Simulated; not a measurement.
Consider this model of silicon, Ga on a Si site. The frame is taken from a snapshot of dynamics held at 700 K (mean kinetic temperature of the stretch 653 K), run with the CHGNet potential and a short-range wall. The name is that of the starting crystal, which the dynamics can distort; the cell is held at a set size, which can lie a per cent or two off the relaxed lattice, and any defect was built in by hand and is neutral. The stretch lasted under a few ps.

```yaml
crystal:
  lattice:
    - [11.08588, 0.00000, 0.00000]
    - [0.00000, 11.08588, 0.00000]
    - [0.00000, 0.00000, 11.08588]
  atoms:
    - { symbol: Si, position: [0.01363, 0.01812, 0.25424] }
    - { symbol: Si, position: [0.11929, 0.37958, 0.14198] }
    - { symbol: Si, position: [0.00331, 0.24843, 0.00333] }
    - { symbol: Si, position: [0.12461, 0.13719, 0.36991] }
    - { symbol: Si, position: [0.25967, 0.00098, 0.00204] }
    - { symbol: Si, position: [0.39905, 0.38854, 0.36904] }
    - { symbol: Si, position: [0.25912, 0.27111, 0.24494] }
    - { symbol: Si, position: [0.36953, 0.12009, 0.14676] }
    - { symbol: Si, position: [0.99279, 0.99284, 0.75198] }
    - { symbol: Si, position: [0.12974, 0.37199, 0.59465] }
    - { symbol: Si, position: [0.99616, 0.24212, 0.50555] }
    - { symbol: Si, position: [0.12516, 0.12849, 0.88790] }
    - { symbol: Si, position: [0.24619, 0.99324, 0.50616] }
    - { symbol: Si, position: [0.35338, 0.37601, 0.87025] }
    - { symbol: Si, position: [0.24067, 0.24813, 0.75575] }
    - { symbol: Si, position: [0.36956, 0.12995, 0.64097] }
    - { symbol: Si, position: [0.99613, 0.50836, 0.26237] }
    - { symbol: Si, position: [0.12072, 0.87877, 0.12030] }
    - { symbol: Si, position: [0.00657, 0.75410, 0.99062] }
    - { symbol: Si, position: [0.12668, 0.63553, 0.36547] }
    - { symbol: Si, position: [0.23163, 0.48741, 0.00311] }
    - { symbol: Si, position: [0.36407, 0.87657, 0.36386] }
    - { symbol: Si, position: [0.25888, 0.74138, 0.22792] }
    - { symbol: Si, position: [0.38537, 0.60962, 0.11803] }
    - { symbol: Ga, position: [0.00508, 0.49669, 0.72672] }
    - { symbol: Si, position: [0.13694, 0.87103, 0.64822] }
    - { symbol: Si, position: [0.01147, 0.77692, 0.49911] }
    - { symbol: Si, position: [0.13790, 0.62609, 0.88029] }
    - { symbol: Si, position: [0.26198, 0.51868, 0.49186] }
    - { symbol: Si, position: [0.39165, 0.87620, 0.87447] }
    - { symbol: Si, position: [0.25395, 0.73226, 0.75928] }
    - { symbol: Si, position: [0.36824, 0.63899, 0.62327] }
    - { symbol: Si, position: [0.50406, 0.00807, 0.25204] }
    - { symbol: Si, position: [0.63212, 0.36516, 0.13651] }
    - { symbol: Si, position: [0.48133, 0.24868, 0.01665] }
    - { symbol: Si, position: [0.62332, 0.11667, 0.37908] }
    - { symbol: Si, position: [0.74089, 0.00491, 0.99747] }
    - { symbol: Si, position: [0.87133, 0.38140, 0.38955] }
    - { symbol: Si, position: [0.73467, 0.24604, 0.27120] }
    - { symbol: Si, position: [0.86688, 0.13334, 0.12514] }
    - { symbol: Si, position: [0.50035, 0.99916, 0.75037] }
    - { symbol: Si, position: [0.62648, 0.37326, 0.62667] }
    - { symbol: Si, position: [0.49722, 0.23582, 0.50518] }
    - { symbol: Si, position: [0.62236, 0.12281, 0.87490] }
    - { symbol: Si, position: [0.73586, 0.99192, 0.50228] }
    - { symbol: Si, position: [0.88261, 0.37606, 0.88068] }
    - { symbol: Si, position: [0.73695, 0.23563, 0.77351] }
    - { symbol: Si, position: [0.85969, 0.10869, 0.62370] }
    - { symbol: Si, position: [0.51723, 0.50426, 0.24488] }
    - { symbol: Si, position: [0.62107, 0.87676, 0.12531] }
    - { symbol: Si, position: [0.50723, 0.74206, 0.99847] }
    - { symbol: Si, position: [0.63785, 0.62280, 0.36750] }
    - { symbol: Si, position: [0.75782, 0.48877, 0.00837] }
    - { symbol: Si, position: [0.88344, 0.87325, 0.36614] }
    - { symbol: Si, position: [0.74557, 0.75218, 0.24007] }
    - { symbol: Si, position: [0.87635, 0.63334, 0.11983] }
    - { symbol: Si, position: [0.49049, 0.49439, 0.73476] }
    - { symbol: Si, position: [0.62522, 0.87854, 0.62176] }
    - { symbol: Si, position: [0.50002, 0.75692, 0.48108] }
    - { symbol: Si, position: [0.62049, 0.59330, 0.88449] }
    - { symbol: Si, position: [0.74040, 0.51115, 0.50273] }
    - { symbol: Si, position: [0.85837, 0.86008, 0.88224] }
    - { symbol: Si, position: [0.75674, 0.74972, 0.74157] }
    - { symbol: Si, position: [0.87739, 0.63883, 0.60811] }
```

Computed with PBE, scalar-relativistic without spin-orbit coupling (plane waves to 420 eV, PAW). Sampling: a 2×2×2 Γ-centred mesh; Fermi-Dirac width 0.02 eV; collinear spin, started from a total moment of 1 μB (the moments died out).

Problem. What static pressure (without the ions' kinetic part) does the frame have on this sampling and cutoff?

Solution. -2.21 GPa

Problem. Which atoms bear the largest forces, and how large is the r.m.s. force component?

Solution. Si47 (4.99 eV/Å along [0.60, 0.58, -0.56]), Si44 (3.86 eV/Å along [-0.79, -0.28, 0.54]), Si1 (3.02 eV/Å along [-0.65, -0.54, -0.53]), Si31 (2.71 eV/Å along [0.30, 0.94, 0.15]), Si45 (2.60 eV/Å along [0.79, 0.04, -0.61]), Si39 (2.57 eV/Å along [0.89, 0.29, -0.36]), Si28 (2.31 eV/Å along [-0.88, -0.47, 0.05]), Si32 (2.28 eV/Å along [0.85, -0.32, -0.41]). The r.m.s. component is 0.97 eV/Å.
